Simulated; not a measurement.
**Response to strain in CdTe**

The reference is CdTe in the rock salt structure (space group Fm-3m, No. 225; a model cell; relaxed with 0.1 eV smearing).

```
CELL_PARAMETERS angstrom
      0.00000     3.01183     3.01183
      3.01183     0.00000     3.01183
      3.01183     3.01183     0.00000
ATOMIC_POSITIONS crystal
  Cd 0.50000 0.50000 0.50000
  Te 0.00000 0.00000 0.00000
```

Cartesian axes are those of the cell as printed.

Strains are applied to the cell and any free atomic positions relax; under biaxial strain the out-of-plane vector relaxes too; under stress the whole cell relaxes.

All numbers come from PBE-D3(BJ), no SOC.

Notes on the quantities. pressure: mean of the normal stresses, compression positive.

| variant | pressure | volume per atom | space group |
|---|---|---|---|
| base | 0.0 GPa | 27.32 Å³ | Fm-3m (No. 225) |
| biaxial strain −4.89 %, plane normal [001], relaxed out of plane | 5.2 GPa | 25.57 Å³ | I4/mmm (No. 139) |
| biaxial strain −0.93 %, plane normal [111], relaxed out of plane | ___ | ___ | R-3m (No. 166) |
| isotropic strain +0.82 % | -1.3 GPa | 28.00 Å³ | Fm-3m (No. 225) |
| isotropic strain +2.67 % | -3.5 GPa | 29.57 Å³ | Fm-3m (No. 225) |
| isotropic strain +3.04 % | -3.9 GPa | 29.89 Å³ | Fm-3m (No. 225) |
| isotropic strain +4.18 % | -4.9 GPa | 30.89 Å³ | Fm-3m (No. 225) |
| uniaxial strain ε_yy = +1.41 % | -0.7 GPa | 27.71 Å³ | I4/mmm (No. 139) |
| uniaxial strain ε_zz = +1.30 % | -0.7 GPa | 27.68 Å³ | I4/mmm (No. 139) |
| uniaxial stress, 0.5 GPa tension along x | – | 27.41 Å³ | I4/mmm (No. 139) |

**Question.** What belongs in the blanks?

**Answer.** 
- biaxial strain −0.93 %, plane normal [111], relaxed out of plane, pressure: 0.4 GPa
- biaxial strain −0.93 %, plane normal [111], relaxed out of plane, volume per atom: 27.10 Å³

Stability under load was not tested beyond the relaxation. The base started in Pnma and relaxed to Fm-3m at this level. The final runs are not spin-polarised. This is not the structure that CdTe has at room temperature and ambient pressure.
